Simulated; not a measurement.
```yaml
crystal:
  lattice:
    - [4.21475, 0.00000, 0.00000]
    - [0.00000, 5.95575, 0.00000]
    - [0.00000, 0.00000, 41.79209]
  atoms:
    - { symbol: Ga, position: [0.00000, 0.97874, 0.99971] }
    - { symbol: As, position: [0.50000, 0.21833, 0.00029] }
    - { symbol: Ga, position: [0.50000, 0.47583, 0.04743] }
    - { symbol: As, position: [0.00000, 0.71951, 0.04743] }
    - { symbol: Ga, position: [0.00000, 0.97874, 0.09515] }
    - { symbol: As, position: [0.50000, 0.21833, 0.09458] }
    - { symbol: In, position: [0.50000, 0.50150, 0.14426] }
    - { symbol: P, position: [0.00000, 0.75543, 0.14306] }
    - { symbol: In, position: [0.00000, 0.00451, 0.19395] }
    - { symbol: P, position: [0.50000, 0.25502, 0.19493] }
    - { symbol: In, position: [0.50000, 0.50532, 0.24519] }
    - { symbol: P, position: [0.00000, 0.75542, 0.24462] }
    - { symbol: In, position: [0.00000, 0.00502, 0.29517] }
    - { symbol: P, position: [0.50000, 0.25494, 0.29550] }
    - { symbol: In, position: [0.50000, 0.50505, 0.34586] }
    - { symbol: P, position: [0.00000, 0.75508, 0.34566] }
    - { symbol: In, position: [0.00000, 0.00481, 0.39613] }
    - { symbol: P, position: [0.50000, 0.25477, 0.39623] }
    - { symbol: In, position: [0.50000, 0.50475, 0.44663] }
    - { symbol: P, position: [0.00000, 0.75475, 0.44657] }
    - { symbol: In, position: [0.00000, 0.00465, 0.49700] }
    - { symbol: P, position: [0.50000, 0.25461, 0.49703] }
    - { symbol: In, position: [0.50000, 0.50464, 0.54743] }
    - { symbol: P, position: [0.00000, 0.75463, 0.54743] }
    - { symbol: In, position: [0.00000, 0.00465, 0.59786] }
    - { symbol: P, position: [0.50000, 0.25461, 0.59784] }
    - { symbol: In, position: [0.50000, 0.50475, 0.64823] }
    - { symbol: P, position: [0.00000, 0.75475, 0.64830] }
    - { symbol: In, position: [0.00000, 0.00481, 0.69873] }
    - { symbol: P, position: [0.50000, 0.25477, 0.69863] }
    - { symbol: In, position: [0.50000, 0.50505, 0.74900] }
    - { symbol: P, position: [0.00000, 0.75508, 0.74921] }
    - { symbol: In, position: [0.00000, 0.00502, 0.79970] }
    - { symbol: P, position: [0.50000, 0.25494, 0.79937] }
    - { symbol: In, position: [0.50000, 0.50532, 0.84967] }
    - { symbol: P, position: [0.00000, 0.75542, 0.85024] }
    - { symbol: In, position: [0.00000, 0.00451, 0.90091] }
    - { symbol: P, position: [0.50000, 0.25502, 0.89993] }
    - { symbol: In, position: [0.50000, 0.50150, 0.95060] }
    - { symbol: P, position: [0.00000, 0.75543, 0.95181] }
```

All values below come from PBE (plane waves to 420 eV, PAW). No spin–orbit coupling; PBE gaps are too small against experiment. Its k-point mesh 7×5×1, Fermi–Dirac width 0.01 eV.

Problem. This cell holds two materials in layers. Name them, and give its gap.

Solution. A (110) superlattice of 3 layers of GaAs and 17 of InP (both in the zinc blende type), in-plane lattice that of InP; the cell holds Ga3As3In17P17.
strain of bulk GaAs held on this lattice, in plane and along the normal: +3.74 and +3.66 %, then -1.51 %
PBE gap of the superlattice over the mesh and listed points off it: 0.30 eV
